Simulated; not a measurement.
Consider this model of amorphous gallium oxide (Ga$_{28}$O$_{42}$).

```xyz
70
Lattice="9.9048 0.0866 -0.2981 0.0866 9.6866 -0.0816 -0.2981 -0.0816 9.5758" Properties=species:S:1:pos:R:3 pbc="T T T"
Ga     2.8330     4.1944     6.4680
Ga     9.1117     9.0381     3.8583
Ga     5.9967     3.9552     4.9709
Ga     9.0738     2.4710     8.8644
Ga     4.5752     8.7946     6.5232
Ga     7.7806     2.2768     2.9438
Ga     8.1754     1.5054     6.0471
Ga     2.6119     8.7245     4.3473
Ga     3.6009     8.6912     1.1645
Ga     1.2014     6.9407     2.3551
Ga     8.8359     5.7512     4.2481
Ga     3.5462     1.8096     4.9595
Ga     4.5226     1.9572     8.3685
Ga     8.2233     7.0988     0.1136
Ga     4.5312     3.2546     2.1762
Ga     6.8151     4.1060     0.1504
Ga     6.7777     0.3278     8.6820
Ga     0.7439     2.0433     4.4815
Ga     5.3784     5.6497     7.1612
Ga     8.5143     4.6929     7.1759
Ga     2.0627     7.2216     7.7213
Ga     3.5792     5.5423     0.2158
Ga     2.3947     1.8968     0.9794
Ga     6.3963     9.1584     1.9355
Ga     0.5064     9.0871    -0.0658
Ga     6.1211     6.0455     2.4754
Ga     7.6909     7.7945     6.5027
Ga     1.0127     4.0685     2.1008
O      7.0365     5.1225     3.8470
O      9.8222     7.8304     0.8327
O      2.5880     2.9691     2.4937
O      9.5837     5.2151     5.7986
O      0.5781     8.2423     7.9073
O      4.7402     0.3283     1.5698
O      2.0237     0.1299     0.7097
O      5.9036     7.7492     2.9301
O      6.5277     3.0597     1.7763
O      8.2916     7.5960     4.7585
O      3.2505     7.3388     9.3350
O      0.7925     8.0891     3.8816
O      4.8333     0.1176     8.1259
O      3.9278     2.7242     0.2806
O      6.7374     4.4810     6.6244
O      4.2803     0.0203     5.0265
O      8.6774     0.7189     9.2760
O      9.5424     0.8096     4.9981
O      9.5941     2.8238     2.8021
O      7.2735     2.4689     4.7493
O      2.9117     7.9298     6.1858
O      1.9020     5.5291     1.2025
O      5.8220     7.4073     6.6973
O      6.3515     2.2018     8.7119
O      1.9383     3.2539     5.1750
O      2.1189     0.8554     4.1003
O      9.1285     2.7149     7.0346
O      8.1454     6.6137     7.8745
O      0.9596     2.9522     0.4940
O      4.3646     5.0192     5.7226
O      2.9341     7.8005     2.6720
O      8.2739     4.1530     9.0382
O      0.1409     5.4905     3.0984
O      7.1061     8.6363     0.2100
O      2.3718     5.3373     7.8824
O      4.9976     4.9002     8.8318
O      4.7864     2.8557     4.0006
O      3.7148     2.4958     6.8164
O      4.6010     5.1137     1.8604
O      7.5118     9.6671     6.8030
O      7.8048     0.3407     2.8199
O      7.3147     5.8108     1.0507
```

The numbers are results of PBE, scalar-relativistic without spin-orbit coupling (plane waves to 420 eV, PAW), not measurements.

The cell was made by melting and quenching with the CHGNet potential and then relaxed with DFT. O atoms were pushed apart under 1.9 Å during the dynamics, to hinder bonds among them. The hot cell started wider than the set density and was brought back towards it in steps. It is the lowest in DFT energy of 2 quenches. It is a model cell: composition and starting density were chosen by hand, and all elements were melted together. No dispersion term was used. Its density started from a set value of 4.56 and ended at 4.75 g/cm³. The simulated quench (nominally 53 K/ps over its main leg) is rapid and tends to freeze in more defects than a deposited or slowly cooled glass has. Values belong to this one cell and scatter from quench to quench. Volume and shape were free in the relaxation.

Neighbours within Ga-Ga 2.68 Å, Ga-O 2.30 Å, O-O 1.58 Å count as bonded. Two cations that share two anions don't count as bonded, nor two that share one unless they lie closer than Ga-Ga 2.61 Å.

Task: Give the coordination numbers, mean bond lengths and angles.

Result: 
- Mean coordination of Ga by anions: 4.36 (18 with 4, 10 with 5)
- Mean coordination of O: 2.90 (4 with 2, 38 with 3)
- Mean Ga-O bond: 1.916 Å (spread 0.076 Å, 122 counted)
- Bond angle at Ga: mean 108.0°, spread 20.3°
- Bond angle at O: mean 116.3°, spread 13.5°

Task: Which atoms depart from the most common coordination of their element?

Result: Ga3 has 5 (O43 1.89 Å, O65 1.90 Å, O29 1.93 Å, O48 1.97 Å, O58 2.09 Å); Ga8 has 5 (O54 1.89 Å, O59 1.94 Å, O40 1.98 Å, O49 2.03 Å, O44 2.10 Å); Ga10 has 5 (O61 1.94 Å, O30 1.95 Å, O50 1.95 Å, O40 1.95 Å, O59 1.96 Å); Ga12 has 5 (O65 1.88 Å, O54 1.92 Å, O44 1.94 Å, O66 1.99 Å, O53 2.17 Å); Ga15 has 5 (O65 1.88 Å, O67 1.89 Å, O31 1.99 Å, O37 2.05 Å, O42 2.06 Å); Ga16 has 5 (O60 1.89 Å, O37 1.95 Å, O64 1.97 Å, O70 1.99 Å, O52 2.09 Å); Ga17 has 5 (O62 1.88 Å, O52 1.92 Å, O68 1.94 Å, O45 2.03 Å, O41 2.03 Å); Ga20 has 5 (O32 1.82 Å, O43 1.87 Å, O60 1.95 Å, O55 2.08 Å, O56 2.08 Å); Ga22 has 5 (O39 1.93 Å, O50 1.95 Å, O67 1.98 Å, O64 2.04 Å, O63 2.12 Å); Ga28 has 5 (O50 1.93 Å, O61 1.94 Å, O57 1.96 Å, O31 1.96 Å, O47 2.13 Å); O32 has 2 (Ga11 1.80 Å, Ga20 1.82 Å); O33 has 2 (Ga21 1.81 Å, Ga25 1.81 Å); O34 has 2 (Ga9 1.83 Å, Ga24 1.84 Å); O36 has 2 (Ga26 1.78 Å, Ga24 1.79 Å).

Task: List the pairs of like atoms that count as bonded by the rules above.

Result: There are none by these rules.
